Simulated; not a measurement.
The reference is SiC in the zinc blende structure (space group F-43m, No. 216; a = 4.3798 Å). Axes: x, y, z lie along the cube axes.

Calculations: DFT with PBE, PAW potentials and a 420 eV plane-wave cutoff, no SOC.

Free-standing slabs (2 atom(s) a layer) normal to [110] with 15 Å of vacuum; in-plane cell held at bulk.

One change was made to it. Results:

The band gap decreases by 0.91 eV (1.37 eV → 0.46 eV); the excess energy per area of both faces (slab less bulk energy over the cell's area: twice a surface energy) amounts to 5.79 J/m².

Question: Name the change that was made.
A) 6 layers
B) 2 layers
C) 3 layers

Answer: A, 6 layers. For comparison, the band gap in the other runs: 3 layers gives zero; 2 layers gives 2.24 eV.

Slab and bulk use different k-meshes, which limits the precision of the excess energy. Stability against distortions was not tested. All final runs are without spin polarisation. A zero or small gap of SiC can be the functional's error rather than a property of the material.
